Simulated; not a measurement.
CdSe, element substitutions

The parent structure is CdSe in the wurtzite structure (space group P6_3mc, No. 186; a = 4.302 Å, c = 7.021 Å).

Each row replaces one element on all its sites; cell and atoms are relaxed.

Levels (PAW, earlier PAW set): PBEsol (420 eV, no SOC); r2SCAN (500 eV, no spin-orbit coupling); PBEsol+SOC (420 eV, spin-orbit coupling included).

Band gaps by level, all at the geometries relaxed with PBEsol:

```
case      PBEsol   r2SCAN  PBEsol+SOC
-------  -------  -------  ----------
base     0.54 eV  1.16 eV     0.42 eV
Se → Os     zero     zero        zero
Se → S   1.09 eV      [?]     1.08 eV
```

Question: What belongs in the blanks?

Answer: 
- Se → S, r2SCAN: 1.69 eV

Single points use the geometry relaxed with PBEsol. Differences between runs with and without spin-orbit coupling are approximate. With Os present, leaving out spin-orbit coupling can change the band edges. Whether these cells are dynamically stable was not tested. As relaxed here, CdOs is a hypothetical phase, not in the database extracts checked. The runs without spin-orbit coupling are not spin-polarised. CdOs (to P6_3/mmc) changed shape or symmetry markedly on relaxing and may have left the parent's structure type. CdOs has a high density of states at the Fermi level and may be magnetic at this level.
